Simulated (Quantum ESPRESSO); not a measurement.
Troubleshooting Quantum ESPRESSO: a failed run on As2Cd2Ca (P-3m1, 5 atoms in the cell). The aim is a self-consistent single point with DFT, PBEsol, plane waves, GBRV 1.5 ultrasoft (PBESOL) pseudopotentials.

Cell that was meant: a = 4.3910 Å, b = 4.3910 Å, c = 7.1840 Å, α = 90.00°, β = 90.00°, γ = 120.00°.

Part of the input:

```fortran
 celldm(1) = 8.2977879064
 celldm(3) = 1.636073690062
 nat = 5
 ntyp = 2
 ecutwfc = 40
 ecutrho = 200
 occupations = 'smearing'
```

Output (repeated stretches shortened):

```
     This program is part of the open-source Quantum ESPRESSO suite
     for quantum simulation of materials; please cite

Warning: card CA    40.0780  CA_PBESOL_V1.USPP.F.UPF ignored

 %%%%%%%%%%%%%%%%%%%%%%%%%%%%%%%%%%%%%%%%%%%%%%%%%%%%%%%%%%%%%%%%%%%%%%%%%%%%%%
     Error in routine read_cards (5):
     species Ca in ATOMIC_POSITIONS is nonexistent
 %%%%%%%%%%%%%%%%%%%%%%%%%%%%%%%%%%%%%%%%%%%%%%%%%%%%%%%%%%%%%%%%%%%%%%%%%%%%%%

     stopping ...
```

**Question.** From the messages shown, name the fault and mend the input.

**Answer.** The fault is a species count that does not match the list of species. The number of species decides how many lines of the species card are read. To fix it, make the count match the list. The program stopped before any SCF iteration.

The sound input it was made from differs as follows (other fixes are possible):
```diff
- ntyp = 2
+ ntyp = 3
```

With that input, the run converged in 12 iterations: free energy E − TS -5224.5066 eV; Fermi level (on the code's own zero) 8.35 eV; pressure -0.95 GPa; largest force (vector length) 0.116 eV/Å (DFT, PBEsol, plane waves, GBRV 1.5 ultrasoft (PBESOL) pseudopotentials).

On the sound input: the starting cell comes from a database of published, mostly measured structures (it also holds non-ambient and calculated ones), without a prior relaxation at this level. The run gives no clean gap (levels at the Fermi energy touch, overlap or are partly filled at this smearing), which alone does not show that the compound is a metal.
